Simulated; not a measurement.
Base system: ZnCu$_{2}$SnS$_{4}$ (space group I-4, No. 82; a = 5.317 Å, c = 10.643 Å). Axes: x, y, z lie along a, b, c of the conventional cell.

The values are results of LDA (PAW; 420 eV plane waves; scalar-relativistic without spin-orbit coupling), not measurements.

Now apply this change: the cell is compressed by 0.75 % along x with no lateral relaxation; the atoms relax in the strained cell.

Question: Predict the stress tensor and what it implies for the stiffness.

Answer: Stress of the strained cell less that of the base (GPa, compression positive):
```
   0.87    0.00    0.00
   0.00    0.57    0.00
   0.00    0.00    0.57
```

Then −Δσ_ii/ε with ε = -0.0075 gives relaxed-ion elastic constants: C11 ≈ 116 GPa, C12 ≈ 76 GPa and C13 ≈ 76 GPa.

Stability against distortions was not tested. All final runs are without spin polarisation.
